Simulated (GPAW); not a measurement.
## A short convergence ladder for Gd (P-3m1, 2 atoms in the cell)

```xyz
2
Lattice="1.8204 -3.1531 0.0000 1.8204 3.1531 0.0000 0.0000 0.0000 5.7973" Properties=species:S:1:pos:R:3 pbc="T T T"
Gd     1.8204     1.0510     1.4993
Gd     1.8204    -1.0510     4.3480
```
Moments meant for the start (each program seeds them in its own way; μB, in the order of the atoms Gd Gd): 7.0 7.0.

Base method: PBE, GPAW PAW datasets PBE (gpaw-data 1.0.1) (plane waves; GPAW 25.7.0).

Base settings: spinpol = true; mode = pw; ecut = 850 eV; xc = PBE; kpts = 4 4 2; mesh shift (steps) = 0 0 0; occupations.name = fermi-dirac; occupations.width = 0.1 eV; nbands = -10; convergence.density = 1e-05 e/electron.

The count of work is k-points × plane waves × bands × iterations; it is no time. Core times come from one kind of shared machine, to one figure; runs under 30 s give none.

**The plane-wave cutoff**

The mesh stays at the base's, so the ladder's end is converged at best in this setting alone.

Only quantities that move along the ladder and can be compared are tabulated.

| ecut | free energy less the last step's (meV/atom) | pressure (GPa) | net moment (μB/atom) | count of work / last | core time / last (rough) |
|---|---|---|---|---|---|
| 300 eV | 306.89 | -0.60 | 7.741 | 0.13 | 0.3 |
| 340 eV | 257.52 | -1.10 | 7.733 | 0.16 | 0.3 |
| 380 eV | 184.24 | -1.74 | 7.723 | 0.17 | 0.3 |
| 470 eV | 52.75 | -0.40 | 7.713 | 0.26 | 0.4 |
| 850 eV | 4.77 | 0.73 | 7.710 | 0.57 | 0.4 |
| 1150 eV | 0.00 | 0.71 | 7.710 | 1.0 | 1 |

Coarsest ecut that holds the net moment within 0.02 μB/atom of the last step, with all finer ones: 380 eV, at 0.17 of the last step's count of work and about 0.3 of the last step's time; the step before is off by 0.024 μB/atom.

Coarsest ecut that holds the pressure within 0.5 GPa of the last step, with all finer ones: 850 eV, at about 0.4 of the last step's time; the step before is off by 1.1 GPa.

Coarsest ecut that holds the free energy within 2 meV/atom: not settled: the last two steps still differ by 4.8 meV/atom, over half the tolerance, so the ladder does not show it.

At the lowest cutoff the pressure lies 1.3 GPa under the last step's, the usual sign of Pulay stress in an incomplete plane-wave basis.

On the base run: the starting cell has typed, rounded lattice constants, without a prior relaxation at this level. Its lattice was rescaled by up to half a per cent. One atom was moved a little off its site on purpose. The magnetic order is the one reached from the typed start; others were not searched systematically. With U or open f shells several self-consistent states can exist. The f electrons are in the valence without U or exact exchange, which can misplace them near the Fermi level. Spin-orbit terms, which matter for f shells, are left out. Without a gap this mesh is coarse (it stands for a supercell whose shortest vector is 12 Å).
